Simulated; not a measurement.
Consider interstitial O in SrMoO4 (C2/c), charge state -2. Calculation: PBE, PAW (plane waves to 420 eV).

96-site cell at the relaxed PBE lattice, the Γ point alone, smearing 0.01 eV, spin-restricted, no finite-size correction. Static, classical nuclei. The charge state is imposed; whether it is stable for some Fermi level was not computed. Sites that were not tried may lie lower.

Barriers: single points on a 2×2×2 k-point mesh shifted by half a step at the bands' geometries.

The step: a concerted move, in which O travels most. Atoms about the jump, Cartesian Å from the middle of the jump, before and after:

```
atom     x0     y0     z0     x1     y1     z1
----  -----  -----  -----  -----  -----  -----
O1     0.02  -0.55   0.06  -0.02   0.55  -0.06
Mo2   -1.40   0.32   1.30  -1.33   0.48   1.28
O3    -0.17   1.66   1.24  -0.21   2.02   1.79
O4    -2.49  -0.39  -0.01  -2.26  -0.58   0.08
Sr5   -1.38   0.20  -2.26  -1.36   0.28  -2.21
Sr6    2.12   0.23   1.33   2.16   0.36   1.37
O7     1.46  -2.19   1.13   1.01  -1.95   0.91
O8     0.04  -1.83  -2.10   0.08  -1.85  -1.94
Mo9    0.51  -2.48  -0.43   0.51  -2.85  -0.53
O10    1.01   1.37  -2.11   1.12   1.41  -2.28
O11   -1.00  -0.73   2.72  -0.90  -0.58   2.68
O12   -1.93   2.44  -0.93  -1.98   2.44  -0.90
O13    2.78  -0.66  -1.08   2.79  -0.64  -1.06
Sr14   0.47   3.37  -0.49   0.43   3.20  -0.35
Mo15   2.41   0.34  -2.51   2.47   0.30  -2.54
```

Problem. Where do these atoms stand at the saddle point, and how high is it?

Solution. 
```json
[
 {"atom": "O1", "x": "-0.11", "y": "0.00", "z": "-0.01"},
 {"atom": "Mo2", "x": "-1.37", "y": "0.41", "z": "1.30"},
 {"atom": "O3", "x": "-0.11", "y": "1.85", "z": "1.58"},
 {"atom": "O4", "x": "-2.57", "y": "-0.42", "z": "0.11"},
 {"atom": "Sr5", "x": "-1.41", "y": "0.24", "z": "-2.20"},
 {"atom": "Sr6", "x": "2.11", "y": "0.35", "z": "1.34"},
 {"atom": "O7", "x": "1.24", "y": "-2.02", "z": "1.00"},
 {"atom": "O8", "x": "0.14", "y": "-1.82", "z": "-2.03"},
 {"atom": "Mo9", "x": "0.56", "y": "-2.69", "z": "-0.51"},
 {"atom": "O10", "x": "1.05", "y": "1.38", "z": "-2.17"},
 {"atom": "O11", "x": "-1.01", "y": "-0.68", "z": "2.70"},
 {"atom": "O12", "x": "-1.92", "y": "2.42", "z": "-0.88"},
 {"atom": "O13", "x": "2.77", "y": "-0.69", "z": "-1.08"},
 {"atom": "Sr14", "x": "0.45", "y": "3.32", "z": "-0.41"},
 {"atom": "Mo15", "x": "2.42", "y": "0.31", "z": "-2.52"}
]
```
It lies 0.24 eV above the start and 0.096 eV above the end. The saddle point's order was not checked.
